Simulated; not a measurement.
Cell and atoms of amorphous In$_{9}$Ga$_{9}$Zn$_{9}$O$_{39}$W:

```
CELL_PARAMETERS angstrom
      9.26468    -0.00959     0.07483
     -0.00959     9.93488    -0.25909
      0.07483    -0.25909     9.25026
ATOMIC_POSITIONS crystal
  In 0.71811 0.54483 0.09333
  In 0.05816 0.51639 0.63121
  In 0.08964 0.53726 0.99076
  In 0.80022 0.36626 0.41353
  In 0.20919 0.14761 0.98010
  In 0.43375 0.42897 0.52735
  In 0.87245 0.15751 0.70169
  In 0.26084 0.78773 0.83819
  In 0.63482 0.68731 0.41178
  Ga 0.84151 0.24635 0.04105
  Ga 0.69700 0.42571 0.74917
  Ga 0.51184 0.29869 0.16094
  Ga 0.74629 0.03476 0.30543
  Ga 0.24459 0.03513 0.62483
  Ga 0.38423 0.61914 0.17349
  Ga 0.12066 0.84005 0.18608
  Ga 0.36488 0.44887 0.86599
  Ga 0.01455 0.57556 0.29994
  Zn 0.37431 0.08407 0.29810
  Zn 0.03122 0.11859 0.37245
  Zn 0.57548 0.96914 0.55810
  Zn 0.94448 0.83637 0.50561
  Zn 0.53224 0.14560 0.84167
  Zn 0.93300 0.96412 0.99093
  Zn 0.55584 0.87988 0.08734
  Zn 0.20407 0.34062 0.27762
  Zn 0.27415 0.74445 0.45531
  O  0.58321 0.70321 0.17699
  O  0.49488 0.83535 0.88916
  O  0.56474 0.76732 0.62655
  O  0.31952 0.62348 0.96357
  O  0.07235 0.11850 0.58460
  O  0.06158 0.65188 0.81297
  O  0.80672 0.15955 0.45827
  O  0.42154 0.60344 0.39409
  O  0.90571 0.42931 0.05101
  O  0.20012 0.51719 0.20535
  O  0.75964 0.86410 0.96488
  O  0.43692 0.17161 0.03608
  O  0.02911 0.40022 0.39962
  O  0.69467 0.60294 0.85094
  O  0.72148 0.26859 0.87754
  O  0.73636 0.88323 0.42170
  O  0.67884 0.02255 0.73334
  O  0.84592 0.79837 0.68632
  O  0.50241 0.35619 0.74802
  O  0.70562 0.31409 0.20222
  O  0.27789 0.49543 0.67230
  O  0.22352 0.84713 0.63130
  O  0.97917 0.14173 0.90785
  O  0.87379 0.09133 0.16150
  O  0.49501 0.46279 0.07084
  O  0.14232 0.91909 0.00427
  O  0.03321 0.92390 0.34659
  O  0.32736 0.07320 0.79913
  O  0.65208 0.48104 0.54739
  O  0.99714 0.69357 0.14311
  O  0.56491 0.02414 0.22905
  O  0.30318 0.79469 0.24497
  O  0.18617 0.15014 0.22220
  O  0.88236 0.37917 0.66670
  O  0.06375 0.66758 0.47312
  O  0.39865 0.04296 0.49572
  O  0.20588 0.35512 0.93052
  O  0.80461 0.56596 0.31683
  O  0.40883 0.30111 0.34134
  W  0.68200 0.78637 0.79345
```

Methods: PBE, scalar-relativistic without spin-orbit coupling; r2SCAN, scalar-relativistic without spin-orbit coupling; HSE06, scalar-relativistic without spin-orbit coupling. Neutral PBE cell, which sets geometry, pressure and energy: sampling: a 2×2×2 Γ-centred mesh; Fermi-Dirac width 0.02 eV; no spin polarisation. Exact exchange is cut at the faces of this 9 Å cell, which leaves hybrid gaps a finite-size error.

A CHGNet melt-quench gave the starting glass, which DFT then relaxed. O atoms were pushed apart during the dynamics, to hinder bonds among them. The hot cell started wider than the set density and was brought back towards it in steps. It is the lowest in DFT energy of 2 quenches. It is a model cell: composition and starting density were chosen by hand, and all elements were melted together. No dispersion term was used. Cooling ran many orders faster than in experiment, which tends to leave more defects and strain. Values belong to this one cell and scatter from quench to quench. The volume was held where the preparation left it and the shape relaxed.

Give the pressure and the spacing of the highest filled and lowest empty levels.


- Pressure on a 2×2×2 Γ-centred mesh = 1.91 GPa
- Largest force and stress component on that mesh (the relaxation ran on the zone centre alone) = 0.07 eV/Å and 1.9 GPa
- Level gap on a 2×2×2 Γ-centred mesh (PBE) = 0.98 eV
- Level gap at the zone centre (PBE) = 0.97 eV
- Level gap at the zone centre (r2SCAN) = 1.43 eV
- Level gap at the zone centre (HSE06) = 2.54 eV
- Distance between the nearest levels spread over more than a fifth of the atoms or a third of the atoms of their main element (six at least) (PBE, zone centre) = 1.14 eV

At PBE and the zone centre, how localised are the states just below and above the Fermi level (participation number: the atoms over which a state spreads)?

The highest filled state is spread over 8.3 atoms' worth, largest on O39, with weights by element (charge in smoothed Voronoi cells) O 0.87, Zn 0.10, Ga 0.02. The lowest empty state is spread over 59.5 atoms' worth, largest on In7, with weights by element (charge in smoothed Voronoi cells) O 0.52, In 0.21, Zn 0.14.

At PBE the levels at the filled edge of the gap are localised (band-tail or defect states).

Neighbours within In-In 3.12 Å, In-Ga 2.90 Å, In-Zn 2.90 Å, In-O 2.68 Å, In-W 3.08 Å, Ga-Ga 2.68 Å, Ga-Zn 2.68 Å, Ga-O 2.40 Å, Ga-W 2.86 Å, Zn-Zn 2.68 Å, Zn-O 2.54 Å, Zn-W 2.86 Å, O-O 1.58 Å, O-W 2.51 Å, W-W 3.04 Å count as bonded. Two cations that share two anions don't count as bonded, nor two that share one unless they lie closer than In-In 3.04 Å, In-Ga 2.82 Å, In-Zn 2.82 Å, In-W 3.00 Å, Ga-Ga 2.61 Å, Ga-Zn 2.61 Å, Ga-W 2.78 Å, Zn-Zn 2.61 Å, Zn-W 2.78 Å, W-W 2.95 Å.

Added carriers, by PBE, scalar-relativistic without spin-orbit coupling run with an electronic-structure code on the zone centre alone. Charged cells keep the cell fixed and stand in a uniform background, with no image correction, at a width of 0.01 eV; where the count is odd the moment is locked at 1 μB, unless the neutral cell bore moments. Each starts from the undistorted neutral geometry alone. PBE's self-interaction favours spread-out carriers, so it can miss traps that a hybrid finds.

What happens at PBE when the cell takes an extra electron and the atoms relax?

Relaxation lowers the charged cell by 0.01 eV. The largest moves are O44 0.02 Å, O32 0.02 Å, O48 0.01 Å, O56 0.01 Å. The level that holds the added charge spreads over 59.3 atoms' worth, most on In7 (weight 0.04): a carrier spread over the cell. No bond crosses its cut-off with a change of over 0.15 Å (metal-metal contacts aside). Made neutral again at that geometry, the cell lies +0.01 eV from the neutral start.

What happens at PBE when the cell takes a hole and the atoms relax?

Relaxation lowers the charged cell by 0.13 eV. The largest moves are O39 0.16 Å, O64 0.12 Å, O55 0.10 Å, O43 0.10 Å. The level that was emptied spreads over 6.9 atoms' worth, most on O39 (weight 0.28): a partly localised carrier. No bond crosses its cut-off with a change of over 0.15 Å (metal-metal contacts aside). Made neutral again at that geometry, the cell lies +0.31 eV from the neutral start (a closed shell was imposed there, with levels 0.28 eV apart, so this is an upper bound).
